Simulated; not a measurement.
Base system: GaN in the zinc blende structure (space group F-43m, No. 216; a = 4.549 Å). Axes: x, y, z lie along the cube axes.

Calculations: PBE (PAW, scalar-relativistic without spin-orbit coupling).

For the base:

```
Property                                    Result
-----------------------------  -------------------
Band gap                                   1.54 eV
Valence-band top at Γ          0.00, 0.00, 0.00 eV
Shortest interatomic distance              1.970 Å
```

Perturbation: a pure shear with ε_xy = ε_yx = 0.0114; the atoms relax in the strained cell.

Q: What does the calculation give for the band gap, valence-band top at Γ, stress, energy relative to the base and shortest interatomic distance after the change?

A: The band gap drops by 0.08 eV (1.54 eV → 1.46 eV); the valence-band top at Γ (three highest levels, from the VBM) changes from 0.00, 0.00, 0.00 eV to 0.00, -0.07, -0.14 eV; the stress (xx, yy, zz, yz, xz, xy; compression positive) is (0.06, 0.06, 0.00, 0.00, 0.00, -3.31) GPa; the energy rises by 2.8 meV/atom; the shortest interatomic distance shrinks by 0.007 Å, from 1.970 Å to 1.963 Å.

Whether these cells are dynamically stable was not tested. This is not the structure that GaN has at room temperature and ambient pressure.
